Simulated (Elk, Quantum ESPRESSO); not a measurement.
# Equation of state of rock-salt ZrC (space group 225): energy against volume (Elk, LDA)

```yaml
crystal:
  lattice:
    - [0.00000, 2.25860, 2.25860]
    - [2.25860, 0.00000, 2.25860]
    - [2.25860, 2.25860, 0.00000]
  atoms:
    - { symbol: Zr, position: [0.00000, 0.00000, 0.00000] }
    - { symbol: C, position: [0.50000, 0.50000, 0.50000] }
```

Computed with LDA (PW92), all-electron FP-LAPW, Elk's shipped species files, APW+lo basis with extra local orbitals in Elk. Settings: xctype = 3; rgkmax = 9.12; stype = 3; swidth = 0.00183747 Ha; ngridk = 22 22 22; gmaxvr = 14 1/bohr; nxlo = 2; lorbcnd = true; rmtscf = 0.91; lmaxi = 2; sphere radii = {Zr: 2.366, C: 1.638} bohr. The cell above is the first row's. The rows scale it uniformly. In all rows fractional positions and the k mesh are held. E is the free energy at the stated smearing, counted from the lowest row.

```
V (Å^3/atom)  E (meV/atom)
------------  ------------
11.522               69.22
11.772               37.32
12.023               15.81
12.273                3.66
12.524                0.00
12.774                4.02
13.025               14.99
13.275               32.23
13.526                   ?
```

Problem. Using the third-order Birch-Murnaghan form, a cubic in V^(-2/3), estimate the missing E at V = 13.526 from the other rows, showing the fit.

Solution. With u = V^(-2/3) - 0.187, the rows have u = 0.009026, 0.006241, 0.003542, 0.000946, -0.001574, -0.004001, -0.006360, -0.008635. Least squares gives E = 1.354 + 1848.04·u + 628077·u² + 7801·u³. Residuals (row less fit): 0.011, -0.033, 0.030, -0.004, -0.001, 0.006, -0.014, 0.007; standard error 0.025 (degrees of freedom: 4). Its minimum lies at u = -0.001471, so V0 = (0.185529)^(-3/2) = 12.51. There d²E/du² = 1256000 and d³E/du³ = 46810, so B0 = (4/9) × 12.51^(-7/3) × 1256000 × 0.160218 = 246 GPa (the last factor turns the table's units into GPa), and B0' = 4 + (2/3) × 0.185529 × (46810)/1256000 = 4.0. At the withheld row, u = -0.010848, so E = 1.354 + 1848.04 × (-0.010848) + 628077 × (-0.010848)² + 7801 × (-0.010848)³ = 55.208 meV/atom. The calculation gives 55.14 meV/atom, 0.068 meV/atom below the prediction (0.1 % of the range of E in the table). The row lies outside the fitted rows, so this is an extrapolation. From the scatter of the fitted rows alone, a prediction at this place has a standard error of 0.060 meV/atom, so the miss is 1.1 times that.

Carrying the step between the two nearest rows on in a straight line would have given 49.54, off by 5.60; series whose last step already gives the withheld value aren't shown. The scan was laid around a cell of about the measured size, scaled by a guess for this functional. The runs keep the symmetry of the cell, so they don't test it for distortions. A plane-wave scan with another parametrization of LDA, PZ (Quantum ESPRESSO, GBRV pseudopotentials), gives V0 = 12.51 Å^3/atom and B0 = 246 GPa; a Birch-Murnaghan fit to all rows here lies 0.1 % from it in V0 and 0 % in B0; the two differ in parametrization, basis and treatment of the core, and may differ in mesh. Values depend on the basis (sphere radii, cutoffs, local orbitals), which need not be converged. Sphere radii are the same in all rows. Cutoffs and mesh are single choices, not tested for convergence of this quantity. Series with a scatter that would blur these digits, or in which a gap closes, are not shown. Nor are scans whose minimum lies at an end fitted in this form.
